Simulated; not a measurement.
Phonon-limited electron mobility of C (Fd-3m) in cm²/(V·s), PBEsol, finite-displacement electron-phonon coupling, linearised Boltzmann equation run with an electronic-structure code. Condition of this run: carrier concentrations 1e17 to 1e20 per cm^3 at 300 and 400 K. Geometry: relaxed with this functional, without spin-orbit coupling.

```tsv
Condition	μ
300 K, 1e17 cm⁻³	1650
300 K, 1e18 cm⁻³	[?]
300 K, 1e19 cm⁻³	1600
300 K, 1e20 cm⁻³	1300
400 K, 1e17 cm⁻³	876
400 K, 1e18 cm⁻³	[?]
400 K, 1e19 cm⁻³	855
400 K, 1e20 cm⁻³	714
```

Task: Complete the blanks.

Result: 
- 300 K, 1e18 cm⁻³, μ: 1640
- 400 K, 1e18 cm⁻³, μ: 874

Scattering by harmonic phonons alone: no impurities, screening or carrier-carrier scattering, bands fixed at 0 K. From a coarser fine mesh the values given move by up to 1 %.
